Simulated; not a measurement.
The parent structure is Nb$_{2}$O$_{5}$ (space group C2/m, No. 12; a cell from a computed database, its experimental status unchecked).

```
Nb2O5
1.0
    6.48661    -1.92222     0.00000
    6.48661     1.92222     0.00000
   -0.04523     0.00000     4.02868
Nb O
2 5
Direct
  0.85385   0.85385   0.93223
  0.14615   0.14615   0.06777
  0.85233   0.85233   0.49103
  0.14767   0.14767   0.50897
  0.00000   0.00000   0.00000
  0.68464   0.68464   0.00387
  0.31536   0.31536   0.99613
```

Cartesian axes are those of the cell as printed.

(Cell as relaxed with PBE.)

Levels (PAW, earlier PAW set): PBE (420 eV, spin-orbit coupling left out); PBEsol (420 eV, no SOC).

Each level relaxes its own structure.

```csv
base,PBE,PBEsol
volume per atom,14.35 Å³,13.90 Å³
band gap,2.35 eV,2.19 eV
```

One thing is altered: compressive biaxial strain of 0.98 % in the plane normal to [001], as in epitaxy on a mismatched substrate; the out-of-plane cell vector and the atoms relax.

```csv
quantity,PBE,PBEsol
"pressure (mean of the normal stresses, compression positive)",2.42 GPa,2.63 GPa
out-of-plane strain,+0.81 %,+0.68 %
band gap,2.46 eV,2.30 eV
```

PBE's pressure lies 0.21 GPa below PBEsol's; PBE's out-of-plane strain lies 0.13 % above PBEsol's; PBE's band gap lies 0.16 eV above PBEsol's. Neither level is exact; PBEsol is the comparison here, not a measurement.

Whether these cells are dynamically stable was not tested.
